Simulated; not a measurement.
Symmetric slabs, relaxed from ideal cuts in 1x1 cells, of elemental solids: work function (eV) by functional, in the program (plane waves, PAW). All structures are PBE's; the other columns are single points with references at the same level. No spin-orbit coupling, Hubbard U or dispersion.

| system | PBE | LDA | PBEsol | RPBE | r2SCAN |
|---|---|---|---|---|---|
| hcp Mg (11-23), ideal cut with outer spacing 0.59 Å | 3.51 | 3.64 | 3.54 | 3.44 | 3.55 |
| hcp Sc (20-23), ideal cut with outer spacing 0.18 Å | 3.11 | ___ | 3.15 | 3.00 | 3.12 |
| hcp Sc (30-32), ideal cut with outer spacing 0.90 Å | 3.39 | 3.54 | 3.43 | 3.29 | 3.46 |
| fcc Pt (322), ideal cut with outer spacing 0.48 Å | 5.58 | 5.97 | 5.71 | 5.42 | 5.64 |
| fcc Rh (331), ideal cut with outer spacing 0.88 Å | 4.73 | ___ | 4.85 | 4.56 | 4.71 |
| bcc V (320), ideal cut with outer spacing 0.42 Å | 4.32 | ___ | ___ | 4.19 | 4.40 |
| hcp Mg (32-50), ideal cut with outer spacing 0.21 Å | 3.46 | 3.60 | 3.50 | 3.39 | ___ |
| hcp Lu (21-32), ideal cut with outer spacing 0.35 Å | 3.08 | 3.26 | 3.13 | 2.98 | 3.12 |
| bcc Nb (320), ideal cut with outer spacing 0.46 Å | 4.13 | 4.39 | 4.22 | 3.99 | ___ |
| fcc La (332), ideal cut with outer spacing 0.56 Å | 3.05 | 3.26 | 3.11 | 2.93 | 3.07 |
| hcp Tl (21-33), ideal cut with outer spacing 0.17 Å | 3.51 | 3.84 | 3.59 | 3.35 | 3.52 |
| hcp Re (32-50), ideal cut with outer spacing 0.18 Å | 4.51 | 4.81 | 4.61 | 4.37 | 4.56 |

### Question
Some entries are withheld; supply them.

### Answer

- hcp Sc (20-23), ideal cut with outer spacing 0.18 Å, LDA: 3.28
- fcc Rh (331), ideal cut with outer spacing 0.88 Å, LDA: 5.11
- bcc V (320), ideal cut with outer spacing 0.42 Å, LDA: 4.56
- bcc V (320), ideal cut with outer spacing 0.42 Å, PBEsol: 4.41
- hcp Mg (32-50), ideal cut with outer spacing 0.21 Å, r2SCAN: 3.50
- bcc Nb (320), ideal cut with outer spacing 0.46 Å, r2SCAN: 4.16

The rows are a random draw from the class, without slabs that broke up, higher cuts of a face and adsorbates that left their site. Mean shift from PBE over these rows: LDA 0.24 eV (from 0.14 to 0.38, 12 rows); PBEsol 0.07 eV (from 0.04 to 0.13, 12 rows); RPBE -0.12 eV (from -0.17 to -0.07, 12 rows); r2SCAN 0.04 eV (from -0.02 to 0.08, 12 rows).

The program is a quantum-chemistry and plane-wave code.
